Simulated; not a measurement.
SnO2 (P4_2/mnm), the program with r2SCAN, rigid bands: Condition of this run: functional r2SCAN on the same cell. band gap 1.68 eV, N_c = 2.40e18 cm⁻³ and N_v = 4.74e19 cm⁻³ at 300 K, conductivity masses along z (a = (4.77, 0.00, 0.00) Å; b = (0.00, 4.77, 0.00) Å; c = (0.00, 0.00, 3.21) Å) of 0.196 mₑ (electrons) and 1.96 mₑ (holes). Take k_BT = 0.02585 eV.

**Question.** What built-in voltage has an abrupt junction with N_A = 1e16 and N_D = 1e17 cm⁻³, all dopants ionised?

**Answer.** V_bi = E_g/e − (k_BT/e) ln(N_c N_v/(N_A N_D)) = 1.68 − 0.02585 × 11.64 = 1.38 V. It follows the computed gap one for one.

**Question.** A film of it is 8 nm thick, with its normal along the direction named. Estimate the confinement energies in an infinite well.

**Answer.** ħ²π²/(2m t²) = 0.376 eV·nm²/(m/mₑ × t²) gives 30.0 meV for electrons and 3.00 meV for holes, so the gap would widen to about 1.71 eV. Finite barriers and nonparabolic bands lower this, and with several valleys or bands the heaviest mass along the normal sets the lowest level, not this average.

**Question.** What thermal injection velocity √(2k_BT/πm) limits a ballistic channel along the direction named?

**Answer.** 1.22e7 cm/s for electrons and 3.84e6 cm/s for holes, a ratio of √(m_h/m_e) = 3.16, for dilute carriers.

Rigid, parabolic bands with the computed gap; masses take one relaxation time for all states. Spin-orbit coupling is left out; where it splits the top of the valence band, N_v and the p-type Seebeck coefficient come out somewhat high without it. Geometry: cell and atoms relaxed with PBEsol.
